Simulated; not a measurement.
## SnSe2 under a change: strain tensor (xx, yy, zz, yz, xz, xy) = (+2.10, −0.11, −1.02, +2.00, −0.39, −1.56) %

Consider SnSe₂ in the CdI2 type structure (space group P-3m1, No. 164; a = 3.8403 Å, c = 6.0057 Å; layered, stacked along the Cartesian z axis). Axes: x lies along a and z along c of the hexagonal cell.

Modification: the symmetric strain tensor [0.0210 -0.0156 -0.0039; -0.0156 -0.0011 0.0200; -0.0039 0.0200 -0.0102]; the atoms relax in the strained cell.

Level of theory: PBE-D3(BJ), no spin-orbit coupling. Γ-centred 10×10×6 mesh, Fermi–Dirac width 0.05 eV.

| quantity | base | changed | shift |
|---|---|---|---|
| volume per atom | 25.57 Å³ | 25.79 Å³ | +0.225 Å³ |
| shortest interatomic distance | 2.730 Å | 2.726 Å | -0.0045 Å |
| energy relative to the base (free energy F) | 0 meV/atom | +6.9 meV/atom | +6.9 meV/atom |
| band gap | 0.36 eV | 0.20 eV | -0.16 eV |
| gap character | – | indirect, k = (0.200, -0.100, 0) in the run's primitive reciprocal basis → k = (0.400, 0, -1/3) in the run's primitive reciprocal basis | – |
| smallest direct gap | 0.82 eV | 0.57 eV | -0.245 eV |
| largest internal atomic displacement | – | 0.043 Å | – |
| stress (xx, yy, zz, yz, xz, xy; compression positive) | – | (-1.73, -0.30, -0.04, -0.33, 0.09, 1.13) GPa | – |

Final structure:

```
CELL_PARAMETERS angstrom
      3.92093    -0.05991    -0.01479
     -2.01235     3.35208     0.07391
     -0.02312     0.12011     5.94443
ATOMIC_POSITIONS crystal
  Sn 0.00000 0.00000 0.00000
  Se 0.32728 0.65371 0.26620
  Se 0.67272 0.34629 0.73380
```

Stability against distortions was not tested. The zero or small gap of SnSe2 under strain tensor (xx, yy, zz, yz, xz, xy) = (+2.10, −0.11, −1.02, +2.00, −0.39, −1.56) % can change with the level of theory. Labels are those of the standard path for the cell's own space group.
